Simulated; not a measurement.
Input and output of a self-consistent single point for N₂ (P1, 8 atoms in the cell) (unnamed code)

Level of theory: HSE06, PAW files made with PBE (plane waves; the unnamed code).

Input as run:

Unnamed-code input:
```yaml
crystal:
  lattice:
    - [5.56052000, 0.00000000, 0.00000000]
    - [0.00000000, 5.56052000, 0.00000000]
    - [0.00000000, 0.00000000, 5.56052000]
  atoms:
    - { symbol: N, position_ang: [0.28658920, 0.36925745, 0.34764371] }
    - { symbol: N, position_ang: [5.27816792, 5.26078573, 5.38439609] }
    - { symbol: N, position_ang: [2.60326865, 5.22263500, 3.06453046] }
    - { symbol: N, position_ang: [3.00397640, 0.21948485, 2.32121683] }
    - { symbol: N, position_ang: [3.11894015, 2.59357666, 5.18799296] }
    - { symbol: N, position_ang: [2.39057876, 3.02756969, 0.44032090] }
    - { symbol: N, position_ang: [5.22738925, 3.12883788, 2.41295985] }
    - { symbol: N, position_ang: [0.33316968, 2.41993274, 3.08301919] }
basis:
  ecutwfc: 420.0
kpoints:
  mp_grid: { grid: [3, 3, 3] }
hamiltonian:
  xc: hse06
  pseudopotentials: { paw: { folder: ./paw }, kind: paw }
scf:
  occupations: { method: gaussian, width: 0.02 }
output:
  forces: true
  eigenvalues: true
  stress: true
```

The program printed (abridged):

```
WARN output.stress: scf.convergence.dr2_threshold = 1e-7 eV (the SCF's general default) is looser than the 8e-10 eV advised for a printed stress (1e-10 eV for …
WARN output.stress: scf.exx.energy_threshold = 1e-6 eV is looser than the 8e-8 eV advised for a stress under a hybrid functional (1e-8 eV for each atom of the …
WARN dft: RAYON_NUM_THREADS=1 ignored (pool sized by the plan → 1); use --threads N
Pseudopotentials: kind: paw
Pseudopotential: N, paw, valence charge 5
Crystal: 8 atoms, lattice volume = 171.928 Å³
Basis set: ecut = 420 eV, 3407 PW (Γ), exchange–correlation on 80×80×80 points (8 copies of the dense FFT grid, shifted against one another)
Bands: 28, of which v1, the nominal top of the filled ones, is band 20 counted from 1 (19 counted from 0)
Symmetry: 1 space group operations
Space group: P1 (ITA 1), of the structure as read, at distance tolerance 5.6e-5 Å
k-points: 14 of 27 (time reversal used)
PAW frozen core: N, regenerated for the run's functional, and the local potential with it
Initial density: superposition of atomic densities (chi_scale 0.1, normalization cell)
Initial wavefunctions: pseudopotential atomic-orbital guess
Eigensolver: davidson
Functional: x = pbe(κ = 0.804, μ = 0.2195149727645171), c = pbe(β = 0.06672455060314922), warm-up for x = pbe(κ = 0.804, μ = 0.2195149727645171) + 0.25 (exact − pbe) at short range (hse, ω = 0.20786987370883472 Å⁻¹), c = pbe(β = [...]
   [... inner SCF lines left out ...]
SCF 1 stopped early in 4 iterations: F = -3070.168439 eV  dr2 = 4.95e-4
Functional: x = pbe(κ = 0.804, μ = 0.2195149727645171) + 0.25 (exact − pbe) at short range (hse, ω = 0.20786987370883472 Å⁻¹), c = pbe(β = 0.06672455060314922); HSE06 as pw.x's `hse` composes it (authors' and Libxc's form: `xc: wpbeh`)
Exchange kernel: α = 0.2500, screened, ω = 0.2079 Å⁻¹, Wigner–Seitz truncation, v(0) = 1038.1687 eV·Å³, q-mesh 3×3×3, nearest image of the exchange supercell L = 16.68 Å, pair-density grid 27×27×27, without the augmentation charges, whose exchange [...]
SCF 2 stopped early in 8 iterations: F = -3068.726484 eV  dr2 = 7.62e-7
hybrid outer 1: dexx = +1.135e-2 eV, tail = 4.06e-5 eV
Exchange kernel: α = 0.2500, screened, ω = 0.2079 Å⁻¹, Wigner–Seitz truncation, v(0) = 1038.1687 eV·Å³, q-mesh 3×3×3, nearest image of the exchange supercell L = 16.68 Å, pair-density grid 27×27×27, without the augmentation charges, whose exchange [...]
SCF 3 converged in 6 iterations: F = -3068.726823 eV  dr2 = 4.07e-9
hybrid outer 2: dexx = +6.154e-7 eV, tail = 2.23e-8 eV, Δε = 1.18e-3 eV (about 2.94e-5 eV left of the loop's levels), ΔF = 5.04e-3 eV/Å (tail 5.64e-4)
hybrid SCF converged: 2 outer / 14 inner (+4 warm-up), last move |dexx| = 6.15e-7 eV, tail = 2.23e-8 eV
Stability not checked (fock_operator)
Free energy (F): -3068.726823 eV
Frozen-core exchange: fock
Harris-Foulkes:  -3068.726823 eV  (|F-HF|=2.77e-9)
Internal energy: -3068.726823 eV  (E = F + TS)
E sigma→0 (E₀):  -3068.726823 eV
Fermi energy:    -2.377433 eV
--- Per-component energies (eV) ---
  E_band       = -484.211921
  E_kinetic    = 985.386288
  E_local      = -2834.770795  (includes V_loc(G=0)·N_el)
  E_nonlocal   = 296.503863
  E_hartree    = 936.343269
  E_xc         = -365.307899
  E_vxc        = -456.090083  (∫ρ·V_xc dr)
  E_exx        = -104.242832  (= α·E_x^exact, valence–valence)
  E_paw        = -1009.311591  (= ΣΔE_a)
  E_vpaw       = -139.448155  (= ΣTr[D̂ρ^β])
  E_aug_tail   = 0.006659  (compensation charges beyond the density's cutoff)
  E_ewald      = -973.156612
  E_core_change = -0.177173  (= ΣΔE_core)
  E_smearing   = -0.000000  (= −TS)
  E_closure    = -0.000000  (closes the sum)
  Σ components = -3068.726823   (vs F -3068.726823, Δ=-4.55e-13)
--- Forces (eV/Å), atoms counted from 1 ---
  atom   1  N      7.53739400     8.84658436     6.92966831
  atom   2  N     -7.53473603    -8.85437690    -6.98271781
  atom   3  N     -6.54144518    -9.03738079    12.10099155
  atom   4  N      6.53351600     9.06437157   -12.05519941
  atom   5  N     -6.30975342     3.72896751     7.02747290
  atom   6  N      6.32147148    -3.74131834    -7.06590065
  atom   7  N      6.04399905    -6.42486749     6.10776781
  atom   8  N     -6.05046384     6.41794990    -6.06203308
  max |Σ_I F_I| component: 7.02e-5 eV/Å
--- Stress (GPa, compression-positive) ---
       -0.881624      14.645335       0.123301
       14.645335       5.159197      -0.803882
        0.123301      -0.803882       3.383470
  P = ⅓ Tr σ = 2.5537 GPa (25.537 kbar)
  The stress holds the Pulay correction. Without it, at fixed plane waves, as pw.x and ABINIT print it: P = 2.3664 GPa
--- Band table (eV; the first three rows and the last of 14) ---
  k-point 0: bands = ["-27.8266", "-27.6334", "-25.1077", "-25.0336", "-11.3029", "-11.1767", "-10.1218", "-9.9471", "-9.0478", "-9.0328", "-8.8184", "-8.8018", "-7.9126", "-7.5143", "-7.4566", "-7.2766", "-7.2596", "-7.0259", "-6.9457", "-6.8275", [...]
  k-point 1: bands = ["-27.8257", "-27.6338", "-25.1009", "-25.0402", "-11.2847", "-11.1846", "-10.0823", "-9.9770", "-9.0539", "-9.0164", "-8.9098", "-8.8523", "-7.8258", "-7.6110", "-7.4579", "-7.3626", "-7.1514", "-6.9958", "-6.9083", "-6.8084", [...]
  k-point 2: bands = ["-27.8263", "-27.6331", "-25.1079", "-25.0334", "-11.2924", "-11.1637", "-10.1233", "-9.9488", "-9.0996", "-9.0525", "-8.8310", "-8.8019", "-7.9846", "-7.5364", "-7.3781", "-7.3016", "-7.2265", "-6.9849", "-6.9482", "-6.8158", [...]
  k-point 13: bands = ["-27.8252", "-27.6338", "-25.0984", "-25.0421", "-11.3050", "-11.1962", "-10.1481", "-9.9812", "-9.0819", "-9.0500", "-8.8606", "-8.8015", "-7.6684", "-7.5520", "-7.4088", "-7.2870", "-7.1836", "-7.1437", "-6.9949", "-6.8610", [...]
```

The run converged, with 18 iterations in all over 3 SCF loops.

The starting cell comes from a database of computed structures (which also holds hypothetical and non-ambient phases and stackings), without a prior relaxation at this level. Its atoms were displaced at random from the sites of space group no. 205. Forces in this geometry exceed 1 eV/Å. The unnamed code's pressure includes its estimate of the finite-basis (Pulay) stress.

Cost on one core of a shared machine: roughly 2 min.
